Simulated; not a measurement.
# Several settings converged on La2PBr2 (P-3m1, 5 atoms in the cell)

```
CELL_PARAMETERS angstrom
      4.24820     0.00000     0.00000
     -2.12410     3.67905     0.00000
      0.00000     0.00000    10.15232
ATOMIC_POSITIONS crystal
  La 0.33333 0.66667 0.83934
  La 0.66667 0.33333 0.16066
  P  0.00000 0.00000 0.00000
  Br 0.66667 0.33333 0.65640
  Br 0.33333 0.66667 0.34360
```

Base method: LDA (PW92), default PAW files made with PBE (plane waves).

Base settings: basis.ecutwfc = 420 eV; kpoints.mp_grid.grid = 9 9 4; hamiltonian.xc = lda; hamiltonian.pseudopotentials = {kind: paw} (the program's default PAW files); scf.occupations.method = gaussian; scf.occupations.width = 0.1 eV.

Core times come from one kind of shared machine, to one figure; runs under 30 s give none.

**Zone-centre phonons against the cutoff**

In this ladder: phonons.method = dfpt.

The mesh stays at the base's, so the ladder's end is converged at best in this setting alone.

Frequencies are those of the unrelaxed cell. No starting moments were set; with an odd number of electrons in the cell, the compound is then a metal, which has no LO-TO splitting.

Only quantities that move along the ladder and can be compared are tabulated.

```csv
basis.ecutwfc,highest zone-centre frequency (cm⁻¹),lowest optical frequency (cm⁻¹),core time / last (rough)
210 eV,279.5,66.6,0.3
250 eV,275.5,65.7,0.3
295 eV,273.0,64.7,0.4
420 eV,272.7,64.7,0.7
505 eV,272.7,64.7,1
```

Coarsest basis.ecutwfc that holds the highest zone-centre frequency within 5 cm⁻¹ of the last step, with all finer ones: 250 eV, at about 0.3 of the last step's time; the step before is off by 6.8 cm⁻¹.

**Zone-centre phonons against the mesh**

In this ladder: phonons.method = dfpt.

Frequencies are those of the unrelaxed cell.

Only quantities that move along the ladder and can be compared are tabulated.

| kpoints.mp_grid.grid | highest zone-centre frequency (cm⁻¹) | core time / last (rough) |
|---|---|---|
| 3 3 1 | 275.1 | – |
| 4 4 2 | 278.0 | 0.1 |
| 5 5 2 | 272.0 | 0.1 |
| 7 7 3 | 271.2 | 0.3 |
| 11 11 4 | 271.7 | 1 |

Coarsest kpoints.mp_grid.grid that holds the highest zone-centre frequency within 2 cm⁻¹ of the last step, with all finer ones: 5 5 2, at about 0.1 of the last step's time; the step before is off by 6.3 cm⁻¹.

**The force threshold of a relaxation**

On La2PBr2 (P3m1, 5 atoms in the cell): one atom moved by 0.15 angstrom.

In this ladder: relax = atoms.

The mesh stays at the base's, so the ladder's end is converged at best in this setting alone.

Only quantities that move along the ladder and can be compared are tabulated.

```csv
relax.f_tol,free energy less the last step's (meV/atom),largest force left (eV/Å),relaxation steps,core time / last (rough)
0.2 eV/Å,0.11,0.0776,4,0.7
0.05 eV/Å,0.00,0.0167,4,0.7
0.02 eV/Å,0.00,0.0169,5,0.9
0.001 eV/Å,0.00,0.0001,6,1
```

Coarsest relax.f_tol that holds the free energy within 0.05 meV/atom of the last step, with all finer ones: 0.05 eV/Å; the step before is off by 0.11 meV/atom.

The largest force left is what the threshold itself limits, so it falls towards zero as the threshold is tightened and isn't a property to converge.

On the base run: the starting cell comes from a database of computed structures (which also holds hypothetical and non-ambient phases and stackings), without a prior relaxation at this level. Its lattice was rescaled by up to half a per cent.

Keys are those of the program.
